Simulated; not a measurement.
We consider antifluorite Rb2S, described by PBEsol (plane waves, PAW).

Settings: plane-wave cutoff 500 eV, 10×10×10 k mesh, Fermi–Dirac smearing 0.05 eV, scalar-relativistic PAW data made under PBE.

Cell (relaxed at this level):

```xyz
3
Lattice="0.0000 3.8366 3.8366 3.8366 0.0000 3.8366 3.8366 3.8366 0.0000" Properties=species:S:1:pos:R:3 pbc="T T T"
Rb     1.9183     1.9183     1.9183
Rb     5.7549     5.7549     5.7549
S      0.0000     0.0000     0.0000
```

Task: Give the computed band gap.

Result: 
- band gap: 2.00 eV (on the SCF k mesh)

Spin–orbit coupling is not included.

The computed numbers hold no vibrational or temperature effects.
